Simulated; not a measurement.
Registries of Y-slab on WTe2 (WTe2 trigonal-prismatic (1H), a metastable form; the planes next to the gap being Te below and Y above; layers strained to one cell); energies are over the lowest registry tried, which need not be among these:

A. antiparallel, shifted by (2/3,1/3), started at 2.9 Å; facing Y over the hollow above W
B. parallel, shifted by (1/3,2/3), started at 2.9 Å; facing Y atop Te
C. parallel, no shift, started at 2.9 Å; facing Y over the hollow above W
D. parallel, shifted by (2/3,1/3), started at 2.9 Å; facing Y over the empty hollow (no W or Te below)
E. antiparallel, shifted by (1/3,2/3), started at 2.9 Å; facing Y over the empty hollow (no W or Te below)

Values marked by level come from PBE+D3(BJ) (plane waves to 420 eV, PAW); PBE (plane waves to 420 eV, PAW); r2SCAN (plane waves to 500 eV, PAW). Geometries and values that name no level are of the first. Scalar-relativistic, without spin–orbit coupling; with elements this heavy it can move edges by tenths of an eV. A dipole correction is on.

### Question
Order them by energy over the lowest registry, lowest first.

### Answer
C (0.0 meV/Å²), A (3.5 meV/Å²), D (26.4 meV/Å²), E (28.2 meV/Å²), B (36.4 meV/Å²)
